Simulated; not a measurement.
Defect migration in BeSe (F-43m): interstitial Li, charge state +1. All values below come from PBE, PAW (plane waves to 420 eV).

64-site cell at the relaxed PBE lattice, the Γ point alone, smearing 0.01 eV, spin-restricted, no finite-size correction. Static, classical nuclei. The charge state is imposed; whether it is stable for some Fermi level was not computed. Sites that were not tried may lie lower.

Barriers: single points on a 2×2×2 k-point mesh shifted by half a step at the bands' geometries.

The step: a direct jump of one Li atom. Atoms about the jump, Cartesian Å from the middle of the jump, before and after:

```csv
atom,x0,y0,z0,x1,y1,z1
Li1,0.65,0.65,-0.65,-0.65,-0.65,0.65
Se2,0.65,0.65,1.95,0.69,0.69,1.98
Se3,-1.95,0.65,-0.65,-1.98,0.69,-0.69
Se4,0.65,-1.95,-0.65,0.69,-1.98,-0.69
Be5,-0.72,2.01,0.72,-0.65,2.01,0.65
Be6,-0.72,-0.72,-2.01,-0.65,-0.65,-2.01
Be7,2.01,-0.72,0.72,2.01,-0.65,0.65
Se8,-1.95,-1.95,1.95,-1.98,-1.98,1.98
Be9,-3.24,-0.66,0.66,-3.30,-0.65,0.65
Be10,-0.66,-3.25,0.67,-0.65,-3.30,0.65
Be11,-0.66,-0.67,3.25,-0.65,-0.65,3.31
Se12,0.65,3.24,-0.65,0.66,3.25,-0.65
Se13,0.65,0.65,-3.24,0.66,0.65,-3.24
Se14,3.24,0.65,-0.65,3.25,0.65,-0.65
Be15,2.01,2.01,-2.01,1.95,1.95,-1.95
```

Predict the transition state.


```
atom      x      y      z
----  -----  -----  -----
Li1   -0.06  -0.05   0.06
Se2    0.69   0.69   2.04
Se3   -2.04   0.69  -0.69
Se4    0.69  -2.03  -0.69
Be5   -0.71   2.09   0.70
Be6   -0.70  -0.70  -2.09
Be7    2.09  -0.70   0.70
Se8   -1.92  -1.91   1.92
Be9   -3.27  -0.65   0.65
Be10  -0.65  -3.27   0.65
Be11  -0.65  -0.65   3.27
Se12   0.64   3.24  -0.64
Se13   0.64   0.64  -3.24
Se14   3.24   0.64  -0.64
Be15   1.93   1.93  -1.93
```
It lies 0.72 eV above the start and 0.52 eV above the end. The saddle point's order was not checked, and it lies on a symmetry element of the cell, where a band can be held.
